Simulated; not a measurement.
Start of a relaxation of rock salt PbSe, (001) cell, strained to KCl (held in plane at the lattice of KCl):

```yaml
crystal:
  lattice:
    - [4.51134, 0.00000, 0.00000]
    - [0.00000, 4.51134, 0.00000]
    - [0.00000, 0.00000, 6.09100]
  atoms:
    - { symbol: Pb, position: [0.00000, 0.00000, 0.00000] }
    - { symbol: Se, position: [0.50000, 0.50000, 0.00000] }
    - { symbol: Pb, position: [0.50000, 0.50000, 0.50000] }
    - { symbol: Se, position: [0.00000, 0.00000, 0.50000] }
```

Computed with PBE (plane waves to 420 eV, PAW). No spin–orbit coupling. Its k-point mesh 7×7×5, Fermi–Dirac width 0.01 eV.

Held fixed: cell quantities a, b, angles; free forces relaxed under 0.01 eV/Å.

What does it relax into, and how much energy is released?

The energy falls by 0.010 eV, and the end has space group I4/mmm, which the start had and the run cannot lower.

```yaml
crystal:
  lattice:
    - [4.51134, 0.00000, 0.00000]
    - [0.00000, 4.51134, 0.00000]
    - [0.00000, 0.00000, 6.17757]
  atoms:
    - { symbol: Pb, position: [0.00000, 0.00000, 0.00000] }
    - { symbol: Se, position: [0.50000, 0.50000, 0.00000] }
    - { symbol: Pb, position: [0.50000, 0.50000, 0.50000] }
    - { symbol: Se, position: [0.00000, 0.00000, 0.50000] }
```
